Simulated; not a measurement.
Na2S, element substitutions

Consider Na2S in the anti-CdI2 type structure (space group P-3m1, No. 164).

```yaml
crystal:
  lattice:
    - [4.29657, 0.00000, 0.00000]
    - [-2.14828, 3.72093, 0.00000]
    - [0.00000, 0.00000, 4.06414]
  atoms:
    - { symbol: S, position: [0.00000, 0.00000, 0.00000] }
    - { symbol: Na, position: [0.33333, 0.66667, 0.25836] }
    - { symbol: Na, position: [0.66667, 0.33333, 0.74164] }
```

Each row replaces one element on all its sites; cell and atoms are relaxed.

Computed with PBEsol-D3(BJ), without spin-orbit coupling.

Notes on the quantities. electron mass: principal values.

```tsv
case	electron mass	shortest interatomic distance	width of the top valence band
base	0.19, 0.26, 0.26 mₑ	2.694 Å	1.61 eV
S → Se	0.14, 0.19, 0.19 mₑ	2.810 Å	1.85 eV
Na → Cs	0.30, 0.30, 0.35 mₑ	3.307 Å	0.71 eV
Na → Rb	0.28, 0.28, 0.32 mₑ	3.164 Å	0.65 eV
S → Te	0.12, 0.17, 0.17 mₑ	3.018 Å	2.11 eV
```

With Te present, leaving out spin-orbit coupling can shift gaps and masses markedly. Effective masses come from finite differences of ±0.01 Å⁻¹. One number stands for values within 4 % of each other. A substituted structure can be a hypothetical phase: it was relaxed in the symmetry of its start and not tested for stability. Na2S in this structure type is a model phase that may not exist.
